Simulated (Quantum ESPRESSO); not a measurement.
# Habitual settings against a tight run: the (001) slab of Zr (cut from a parent of space group no. 194; 4 atoms in the cell)

Self-consistent single point.

```
CELL_PARAMETERS angstrom
      3.18948     0.00000     0.00000
     -1.59474     2.76217     0.00000
      0.00000     0.00000    21.76890
ATOMIC_POSITIONS crystal
  Zr 0.00000 0.00000 0.67844
  Zr 0.00000 0.00000 0.44052
  Zr 0.33333 0.66667 0.32156
  Zr 0.66667 0.33333 0.55948
```

Method of the run: PBE, GBRV 1.5 ultrasoft (PBE) pseudopotentials (plane waves; Quantum ESPRESSO).

Base settings: ecutwfc = 40 Ry; ecutrho = 320 Ry; occupations = smearing; smearing = marzari-vanderbilt; degauss = 0.0147 Ry; potentials = {Zr: zr_pbe_v1.uspp.F.UPF}; K_POINTS = automatic 16 16 1 0 0 0; conv_thr = 1e-11 Ry; mixing_beta = 0.2.

Tight run (finer mesh or higher cutoff; not a proven limit): ecutwfc: 40 Ry → 56 Ry; ecutrho: 320 Ry → 448 Ry; conv_thr: 1e-11 Ry → 7.3e-11 Ry; K_POINTS: automatic 16 16 1 0 0 0 → automatic 22 22 1 0 0 0. It gave Fermi level (on the code's own zero) 4.80 eV; pressure averaged over the cell with its vacuum -0.88 GPa; largest force (vector length) 0.501 eV/Å.

Quick runs, as changes from the base:
- A: the base itself
- B: smearing: marzari-vanderbilt → fermi-dirac; K_POINTS: automatic 16 16 1 0 0 0 → automatic 4 4 1 0 0 0
- C: ecutwfc: 40 Ry → 32 Ry; ecutrho: 320 Ry → 256 Ry; conv_thr: 1e-11 Ry → 7.3e-06 Ry; K_POINTS: automatic 16 16 1 0 0 0 → automatic 2 2 1 0 0 0
- D: ecutwfc: 40 Ry → 24 Ry; ecutrho: 320 Ry → 192 Ry; K_POINTS: automatic 16 16 1 0 0 0 → automatic 6 6 1 0 0 0
- E: ecutwfc: 40 Ry → 28 Ry; ecutrho: 320 Ry → 224 Ry; K_POINTS: automatic 16 16 1 0 0 0 → automatic 4 4 1 0 0 0

Energies are extrapolated to zero smearing width, which holds to low order in the width alone (under cold and Methfessel-Paxton smearing the free energy itself is taken).

Dashes: time of C, under 30 s.

The count of work is k-points × plane waves × bands × iterations; it is no time. Core times come from one kind of shared machine and are given to one figure; runs under 30 s give none.

The starting cell was generated: these elements placed on a structure prototype, without a prior relaxation; it need not be a known phase or ordering of this composition. The slab is cut from that crystal, and its faces are unrelaxed. Its lattice was rescaled in the plane by a random factor within 2.5 % of one. The two faces of this cut differ, and no dipole correction was used.

| run | energy less tight (meV/atom) | largest miss in a force vector (eV/Å) | count of work / tight | core time / tight (rough) |
|---|---|---|---|---|
| A | 0.5 | 0.004 | 0.42 | 0.4 |
| B | 24.1 | 0.047 | 0.052 | 0.1 |
| C | -851.6 | 2.321 | 0.0094 | – |
| D | -1.5 | 0.193 | 0.042 | 0.08 |
| E | 30.5 | 0.217 | 0.033 | 0.09 |

Among the runs at the tight run's level, the energy misses run from 0.5 to 851.6 meV/atom.

Left out of this page: 1 run of the series failed or unconverged.
